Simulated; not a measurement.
Surface: MgO(100), 3x3 primitive surface cells, 3 layers, lowest layer fixed; cell 8.9 x 8.9 Å; about 4 Å thick over its heavy atoms, 18 atoms held. All values below come from PBE-D3(BJ) (plane waves to 420 eV, PAW). Sampling: 1x1x1 k points. The slab states were run without spin polarisation. Results hold for this slab, coverage and mesh. Energies are static: no zero-point or thermal part. Relaxed states are local minima reached from one prepared geometry each.

Two relaxed structures of one slab, which carries what is left from the product of an earlier step (H2S dissociates at its S-H bond, S on Mg and H on O (to an O site 2.1 Å from the first)). Only some of the slab's atoms are listed. First:

```csv
atom,x (Å),y (Å),z (Å)
Mg(0),-0.059,-0.074,5.238
O(1),1.426,1.385,5.365
O(2),0.015,0.001,3.155
Mg(3),1.502,1.492,3.110
Mg(6),-0.049,3.025,5.248
O(7),1.477,4.457,5.236
O(8),0.013,2.952,3.156
Mg(9),1.504,4.446,3.155
Mg(12),0.010,5.935,5.234
O(13),1.492,-1.498,5.276
O(14),0.001,5.945,3.135
Mg(18),3.032,-0.063,5.232
O(19),4.467,1.467,5.258
Mg(24),3.082,3.062,5.425
O(25),4.503,4.488,5.253
O(26),2.972,2.956,3.169
Mg(30),2.977,5.938,5.243
O(32),2.983,5.948,3.138
O(37),-1.479,1.480,5.277
Mg(39),-1.485,1.480,3.145
Mg(42),5.958,2.967,5.241
O(43),-1.489,4.463,5.269
Mg(45),-1.487,4.460,3.135
S(a0),2.272,2.764,7.828
H(a1),1.606,1.692,6.347
H(a2),3.013,1.733,8.299
```

Second:

```csv
atom,x (Å),y (Å),z (Å)
Mg(0),0.005,-0.010,5.241
O(1),1.505,1.481,5.258
O(2),0.005,-0.012,3.139
Mg(3),1.480,1.488,3.157
Mg(6),-0.090,2.866,5.428
O(7),1.586,4.523,5.365
O(8),0.016,2.976,3.168
Mg(9),1.481,4.445,3.110
Mg(12),-0.052,5.997,5.246
O(13),1.493,-1.498,5.277
O(14),0.020,5.935,3.156
Mg(18),2.976,-0.001,5.236
O(19),4.473,1.473,5.272
Mg(24),3.035,2.916,5.232
O(25),4.470,4.455,5.276
O(26),2.972,2.982,3.154
Mg(30),3.046,6.007,5.239
O(32),2.972,5.933,3.155
O(37),-1.515,1.445,5.253
Mg(39),-1.479,1.483,3.147
Mg(42),5.959,2.970,5.243
O(43),-1.484,4.470,5.238
Mg(45),-1.473,4.443,3.156
S(a0),0.219,3.667,7.833
H(a1),1.254,2.925,8.292
H(a2),1.280,4.340,6.349
```

Which bonds form, break or change markedly between them, and what is the energy change?


```json
[
 {"pair": "O(1)-H(a1)", "first (Å)": "1.04", "second (Å)": "3.37", "change": "breaks"},
 {"pair": "Mg(6)-S(a0)", "first (Å)": "3.48", "second (Å)": "2.55", "change": "forms"},
 {"pair": "O(7)-H(a2)", "first (Å)": "4.38", "second (Å)": "1.05", "change": "forms"},
 {"pair": "Mg(24)-S(a0)", "first (Å)": "2.55", "second (Å)": "3.91", "change": "breaks"},
 {"pair": "S(a0)-H(a1)", "first (Å)": "1.95", "second (Å)": "1.35", "change": "forms"},
 {"pair": "S(a0)-H(a2)", "first (Å)": "1.35", "second (Å)": "1.94", "change": "breaks, leaving a hydrogen bond"}
]
```
Energy change 0.00 eV.
